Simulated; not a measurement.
Consider a 32-atom cell of (Zn,Sn)N built from the wurtzite structure, which the start below had already left in a pre-relaxation with a learned potential, site fractions Zn 0.500, Sn 0.500, short-range order +0.50 among the nearest mixed sites of the first mixed sublattice (0 is random, a negative value favours unlike neighbours), space group P-3m1 at the end, an ordered arrangement that its symmetry holds. Its start:

```yaml
crystal:
  lattice:
    - [7.10134, 0.00021, -0.00033]
    - [-3.55049, 6.14956, -0.00004]
    - [-0.00061, -0.00044, 9.91464]
  atoms:
    - { symbol: Sn, position: [0.16722, 0.33363, 0.99037] }
    - { symbol: Zn, position: [0.16711, 0.33361, 0.45023] }
    - { symbol: Sn, position: [0.16720, 0.83362, 0.99038] }
    - { symbol: Zn, position: [0.16710, 0.83361, 0.45023] }
    - { symbol: Sn, position: [0.66721, 0.33362, 0.99037] }
    - { symbol: Zn, position: [0.66711, 0.33361, 0.45023] }
    - { symbol: Sn, position: [0.66721, 0.83363, 0.99037] }
    - { symbol: Zn, position: [0.66711, 0.83361, 0.45023] }
    - { symbol: Zn, position: [0.33290, 0.16640, 0.23762] }
    - { symbol: Sn, position: [0.33298, 0.16647, 0.69753] }
    - { symbol: Zn, position: [0.33290, 0.66639, 0.23762] }
    - { symbol: Sn, position: [0.33297, 0.66646, 0.69753] }
    - { symbol: Zn, position: [0.83289, 0.16639, 0.23762] }
    - { symbol: Sn, position: [0.83297, 0.16646, 0.69753] }
    - { symbol: Zn, position: [0.83290, 0.66640, 0.23762] }
    - { symbol: Sn, position: [0.83298, 0.66646, 0.69753] }
    - { symbol: N, position: [0.16592, 0.33291, 0.20386] }
    - { symbol: N, position: [0.16652, 0.33324, 0.74743] }
    - { symbol: N, position: [0.16592, 0.83291, 0.20386] }
    - { symbol: N, position: [0.16652, 0.83324, 0.74743] }
    - { symbol: N, position: [0.66592, 0.33291, 0.20386] }
    - { symbol: N, position: [0.66652, 0.33324, 0.74743] }
    - { symbol: N, position: [0.66592, 0.83291, 0.20386] }
    - { symbol: N, position: [0.66652, 0.83323, 0.74743] }
    - { symbol: N, position: [0.33391, 0.16701, 0.48424] }
    - { symbol: N, position: [0.33346, 0.16674, 0.94072] }
    - { symbol: N, position: [0.33391, 0.66701, 0.48424] }
    - { symbol: N, position: [0.33346, 0.66675, 0.94072] }
    - { symbol: N, position: [0.83391, 0.16701, 0.48424] }
    - { symbol: N, position: [0.83346, 0.16675, 0.94071] }
    - { symbol: N, position: [0.83391, 0.66701, 0.48424] }
    - { symbol: N, position: [0.83346, 0.66675, 0.94071] }
```

Method: PBE (plane waves to 420 eV, PAW). Scalar-relativistic, without spin–orbit coupling. Its k-point mesh 4×4×2, Fermi–Dirac width 0.01 eV.

Q: Predict the alloy's volume, bond lengths and gap.

A: 
| Item | Result |
|---|---|
| volume per atom | 13.46 Å³ |
| N–Sn bonds (within 1.22 times the sum of covalent radii) | 2.179 Å on average, from 2.114 to 2.432 (40) |
| N–Zn bonds (within 1.22 times the sum of covalent radii) | 2.136 Å on average, from 2.087 to 2.282 (32) |
| check of the structure type | not passed: over a tenth of the atoms count other neighbours than the ideal type within 1.2 times their shortest bond (scaled by covalent radii), so no mixing enthalpy is given |
| PBE gap over the mesh and listed points off it | closed or nearly so |
